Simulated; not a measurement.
## Converging shifted k-point meshes: InP (R3m, 2 atoms in the cell)

```
CELL_PARAMETERS angstrom
      0.00000     2.92619     2.92619
      2.92619     0.00000     2.92619
      2.92619     2.92619     0.00000
ATOMIC_POSITIONS crystal
  In 0.00493 0.00493 0.00493
  P  0.25000 0.25000 0.25000
```

Method of the run: LDA (PW92), PAW files made with PBE (plane waves).

Base settings: basis.ecutwfc = 420 eV; kpoints.mp_grid.grid = 7 7 7; hamiltonian.xc = lda; hamiltonian.pseudopotentials = {kind: paw} (the program's default PAW files); scf.occupations.method = fermi_dirac; scf.occupations.width = 0.02 eV.

In this ladder: kpoints.mp_grid.shift = 0.5 0.5 0.5.

Shifted meshes do not hold Γ, so a gap read on them misses any band edge there.

Only quantities that move along the ladder and can be compared are tabulated.

The count of work is k-points × plane waves × bands × iterations; it is no time. 

The starting cell has typed, rounded lattice constants, without a prior relaxation at this level. Its lattice was rescaled by up to half a per cent. One atom was moved a little off its site on purpose. The program's pressure includes its estimate of the finite-basis (Pulay) stress.

Steps (kpoints.mp_grid.grid): 2 2 2; 3 3 3; 4 4 4; 5 5 5; 6 6 6; 7 7 7; 8 8 8; 9 9 9; 10 10 10; 11 11 11; 13 13 13; 14 14 14; 15 15 15; 17 17 17; 19 19 19; 21 21 21.

### Question
What is the coarsest kpoints.mp_grid.grid that holds the pressure within 0.1 GPa of the last step, with all finer ones?

### Answer
3 3 3, at 0.0067 of the last step's count of work; the step before is off by 0.16 GPa.

### Question
What is the coarsest kpoints.mp_grid.grid that holds the forces within 0.005 eV/Å of the last step, with all finer ones?

### Answer
5 5 5, at 0.021 of the last step's count of work; the step before is off by 0.030 eV/Å.

```tsv
kpoints.mp_grid.grid	free energy less the last step's (meV/atom)	pressure (GPa)	largest difference of a force vector from the last step's (eV/Å)	gap on the mesh (eV)	count of work / last
2 2 2	49.32	-0.68	0.654	2.115	0.0022
3 3 3	4.02	-0.85	0.132	1.648	0.0067
4 4 4	0.43	-0.85	0.030	1.633	0.011
5 5 5	0.10	-0.84	0.005	1.425	0.021
6 6 6	0.07	-0.84	0.002	1.252	0.031
7 7 7	0.06	-0.84	0.002	1.120	0.049
8 8 8	0.04	-0.84	0.002	1.018	0.067
9 9 9	0.03	-0.83	0.001	0.937	0.095
10 10 10	0.02	-0.83	0.001	0.873	0.12
11 11 11	0.01	-0.83	0.001	0.821	0.16
13 13 13	0.01	-0.83	0.000	0.741	0.26
14 14 14	0.00	-0.83	0.000	0.711	0.31
15 15 15	0.00	-0.83	0.000	0.684	0.39
17 17 17	0.00	-0.83	0.000	0.643	0.55
19 19 19	0.00	-0.83	0.000	0.611	0.75
21 21 21	0.00	-0.83	0.000	0.586	1.0
```

Keys are those of the program.
